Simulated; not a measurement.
Relaxation of the outer planes of the (110) surface of TiAl3 in its 1x1 cell (cut with top plane 2 Al, bottom plane 2 Al), outermost plane spacing 1.36 Å in the ideal cut (one of several cuts of this face), with 2 Al a cell over the bulk's ratio.

Calculation: PBE (plane waves to 420 eV, PAW).

Set-up: 18 atoms, Al14Ti4, 10.9 Å thick at the start; mesh 8x8x1; 0.1 eV smearing; dipole correction on; all atoms relaxed; held to the start's symmetry, so lower structures may exist; no spin, no spin-orbit, no U.

```json
[
 {"plane": "1", "atoms": "2 Al", "bulk spacing to the next (Å)": "1.360", "relaxed spacing (Å)": "1.168", "change (%)": "-14.1", "rumpling (Å)": "0.00"},
 {"plane": "2", "atoms": "Ti + Al", "bulk spacing to the next (Å)": "1.360", "relaxed spacing (Å)": "1.481", "change (%)": "8.9", "rumpling (Å)": "0.16 (Al outermost)"}
]
```
